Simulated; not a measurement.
Structures of equal composition on the (111)A surface of zinc-blende GaAs (Ga plane on top): 2x2 Mg adatom at H3; 2x2 Mg adatom at T4. The slabs share one bottom face, and each structure is named by its start. These are constructed structures in small cells; real faces may alloy, dewet or reconstruct in larger ones, and not all known structures of the face are among them. Slabs of about 14 Å, Fermi-Dirac smearing of 0.025 eV. Bottom of the slabs: H caps. Relaxed from the named starts with such symmetry as they have, on meshes of like density; energies extrapolated to zero smearing; spin only where a row says so; no spin-orbit coupling, no U. Brackets mark spin-polarised runs, whose order is one that fits the cell. Where a second, spin-polarised start was run, the lower counts.

All values below come from PBE (plane waves to 420 eV, PAW).

Q: Rank these by energy per 1x1 cell (lowest first), as PBE gives it.

A: 2x2 Mg adatom at H3 (0.000 eV [spin, 0.7 μB a cell], no gap on the mesh), 2x2 Mg adatom at T4 (0.012 eV [spin, 0.8 μB a cell], no gap on the mesh)
